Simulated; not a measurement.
BeSe (I-4m2), PBEsol with spin-orbit coupling, rigid bands: Condition of this run: uniaxial stress zz = 2 GPa (compression positive) (the target of the relaxation). band gap 2.12 eV, N_c = 6.17e18 cm⁻³ and N_v = 8.22e18 cm⁻³ at 300 K, conductivity masses along z (a = (0.00, 2.58, 2.51) Å; b = (2.58, 0.00, 2.51) Å; c = (2.58, 2.58, 0.00) Å) of 0.815 mₑ (electrons) and 0.458 mₑ (holes). Take k_BT = 0.02585 eV.

Question: What built-in voltage has an abrupt junction with N_A = 1e16 and N_D = 1e18 cm⁻³, all dopants ionised?

Answer: V_bi = E_g/e − (k_BT/e) ln(N_c N_v/(N_A N_D)) = 2.12 − 0.02585 × 8.53 = 1.90 V. It follows the computed gap one for one.

Question: A film of it is 5 nm thick, with its normal along the direction named. Estimate the confinement energies in an infinite well.

Answer: ħ²π²/(2m t²) = 0.376 eV·nm²/(m/mₑ × t²) gives 18.5 meV for electrons and 32.8 meV for holes, so the gap would widen to about 2.17 eV. Finite barriers and nonparabolic bands lower this, and with several valleys or bands the heaviest mass along the normal sets the lowest level, not this average.

Question: What thermal injection velocity √(2k_BT/πm) limits a ballistic channel along the direction named?

Answer: 5.96e6 cm/s for electrons and 7.95e6 cm/s for holes, a ratio of √(m_h/m_e) = 0.750, for dilute carriers.

Rigid, parabolic bands with the computed gap; masses take one relaxation time for all states.
